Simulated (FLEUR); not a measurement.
Worked example: self-consistent single point of CsCl (Pm-3m, 2 atoms in the cell) in FLEUR.

Computed with LDA (Perdew-Zunger), all-electron FLAPW (FLEUR), scalar-relativistic valence run with FLEUR.

```xyz
2
Lattice="4.1159 0.0000 0.0000 0.0000 4.1159 0.0000 0.0000 0.0000 4.1159" Properties=species:S:1:pos:R:3 pbc="T T T"
Cs     0.0000     0.0000     0.0000
Cl     2.0580     2.0580     2.0580
```

Reference input (self-consistent single point, DFT, PBE, all-electron FLAPW (FLEUR), scalar-relativistic valence): Kmax = 3.8 1/bohr; GmaxXC = 15.2 1/bohr; xcFunctional = pbe; jspins = 1; l_soc = F; mode = hist; fermiSmearingEnergy = 0.00036749 Htr; mesh (inpgen div1-3) = 4 4 4; inpgen gamma flag = true; Gmax = 15.2 1/bohr; numbands = 0; maxIterBroyd = 40. This run's input differs from it in these lines:

```diff
@@ -14,2 +14,3 @@
 &comp jspins=1 /
+&exco xctyp='pz' /
 &kpt div1=4 div2=4 div3=4 gamma=t /
@@ -26,3 +27,3 @@
       <coreElectrons ctail="T" frcor="F" kcrel="0" coretail_lmax="0"/>
-      <xcFunctional name="pbe" relativisticCorrections="F"/>
+      <xcFunctional name="pz" relativisticCorrections="F"/>
       <magnetism jspins="1"/>
```

The program printed (abridged):

```
 Iteration:     1   Distance:       4.69918742 me/bohr^3
 Iteration:     2   Distance:       4.14915745 me/bohr^3
 Iteration:     3   Distance:       1.79785100 me/bohr^3
 Iteration:     4   Distance:       1.44842537 me/bohr^3
 Iteration:     5   Distance:       0.43495696 me/bohr^3
   [... 5 lines left out ...]
 Iteration:    11   Distance:       0.00014607 me/bohr^3
 Iteration:    12   Distance:       0.00013678 me/bohr^3
 Iteration:    13   Distance:       0.00002784 me/bohr^3
 Iteration:    14   Distance:       0.00000084 me/bohr^3
 Run finished successfully
 Stop message:
   Structural relaxation: Done

[file out, last iteration]
             iter=     15
[...]
          total density-effective poten   -1.3784061621E+04
          total charge density-energy d   -2.1348622146E+02
 Updated energy parameters for spin:           1
[...]
 fermi energy and band-weighting factors:

[...]
FERMIE:
          first approx. to ef    (T=0)  :   0.084165 htr   (energy of the highest occ. eigenvalue)
          number of occ. states  (T=0)  :         80
          first approx. to seigv (T=0)  :  -2.406046 htr
          sum of weights of occ. states :   8.000000
          sum of semicore charge        :   0.000000 e
FERHIS:  Fermi-Energy by histogram:
          bandgap                     :   0.183278 htr
   [... lines left out ...]
          charge neutrality (T=0)     :   0.000000    (zero if the highest occ. eigenvalue is "entirely" occupied)
 Direct bandgap for spin            1 :   0.18327823158578760       Htr
 ---->    free energy=                     -8244.5437964381 htr
   [... lines left out ...]
      extrapolation for T->0
 ---->    total electron energy=           -8244.5437964381 htr
 ***** TOTAL FORCES ON ATOMS *****
 TOTAL FORCE FOR ATOM TYPE=  1  X=  0.000   Y=  0.000   Z=  0.000
                       FX_TOT= 0.000000 FY_TOT= 0.000000 FZ_TOT= 0.000000
 TOTAL FORCE FOR ATOM TYPE=  2  X=  3.889   Y=  3.889   Z=  3.889
                       FX_TOT= 0.000000 FY_TOT= 0.000000 FZ_TOT= 0.000000
 Structural relaxation: Done
```

The run converged in 14 iterations. FLEUR gives forces in its relaxation mode, with a further iteration, so its stop message speaks of a relaxation. Against the reference run the gap on the mesh goes from 5.403 to 4.987 eV.

The starting cell comes from a database of computed structures (which also holds hypothetical and non-ambient phases and stackings), without a prior relaxation at this level. Its lattice was rescaled by a random factor within 2.5 % of one. Values depend on the basis (sphere radii, cutoffs, local orbitals), which need not be converged.
